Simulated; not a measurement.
Input:

```xyz
12
Lattice="5.9587 -1.7966 0.0000 5.9587 1.7966 0.0000 -1.0835 0.0000 6.1286" Properties=species:S:1:pos:R:3 pbc="T T T"
Zr     8.1268     0.0000     4.5989
Zr     2.7070     0.0000     1.5297
Hf     5.9587     0.0000     0.0000
Zr    -0.5418     0.0000     3.0643
O      1.6228     0.0000     3.4469
O      8.1179     0.0000     0.3818
O     10.2933     0.0000     4.9896
O      4.8840     0.0000     1.9069
O      0.5406     0.0000     1.1390
O      5.9499     0.0000     4.2217
O      9.2111     0.0000     2.6817
O      2.7160     0.0000     5.7469
```

No spin polarisation.

The values are results of Kohn–Sham DFT with the r2SCAN functional, run with PAW and 500 eV plane waves, no SOC, not measurements. k-mesh 10×10×6 (Γ-centred); smearing 0.05 eV (Fermi–Dirac).

### Question
Predict the gap character and band gap.

### Answer
- Gap character (in this cell's own zone, which can be folded) = indirect, L₂ → Γ
- Band gap = 3.93 eV

Each cell is one ordered arrangement of few atoms, which overstates ordering effects compared with a random alloy. With Hf present, leaving out spin-orbit coupling can change the band edges. Whether these cells are dynamically stable was not tested. The cell was made from HfO2 by this change: x(Zr) = 0.75, 12 atoms, C2/m.
